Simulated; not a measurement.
Cubic perovskite BaZrO3: LDA at its full settings (plane-wave cutoff 520 eV, 8×8×8 k mesh, Fermi–Dirac smearing 0.01 eV, scalar-relativistic PAW data made under PBE) and at cheaper ones, in a cell of 5 atoms with Γ-centred meshes.

```json
[
 {"level and setting": "LDA", "lattice constant a (Å)": "4.147", "bulk modulus (GPa)": "175"},
 {"level and setting": "LDA (Γ point alone)", "lattice constant a (Å)": "4.446", "bulk modulus (GPa)": "105"},
 {"level and setting": "LDA (2×2×2 k mesh)", "lattice constant a (Å)": "4.162", "bulk modulus (GPa)": "173"},
 {"level and setting": "LDA (4×4×4 k mesh)", "lattice constant a (Å)": "4.148", "bulk modulus (GPa)": "175"}
]
```

Largest shifts from the full settings: lattice constant a +7.21 % (LDA (Γ point alone)), against a difference of -1.05 % of the full result from the reference 4.191 Å (measured, temperature not stated, no zero-point or thermal correction; as tabulated in Evaestov et al. (2010), arXiv:1010.1170); bulk modulus -40 % (LDA (Γ point alone)), against a difference of -7.4 % of the full result from the reference 189 GPa (measured, temperature not stated, not corrected to a static lattice; as tabulated in Sepliarsky et al. (2023), arXiv:2212.03924).

Caveats: the relaxation could not lower the start's symmetry, so the cell can be a saddle point above a distorted one (LDA, LDA (Γ point alone), LDA (2×2×2 k mesh), LDA (4×4×4 k mesh)). The program's density-functional and Hartree–Fock values are scalar-relativistic unless marked +SOC, with PAW data made under PBE.

Run with cheap settings on purpose, which may leave them unconverged: LDA (2×2×2 k mesh), LDA (4×4×4 k mesh), LDA (Γ point alone).

The program is an electronic-structure code.
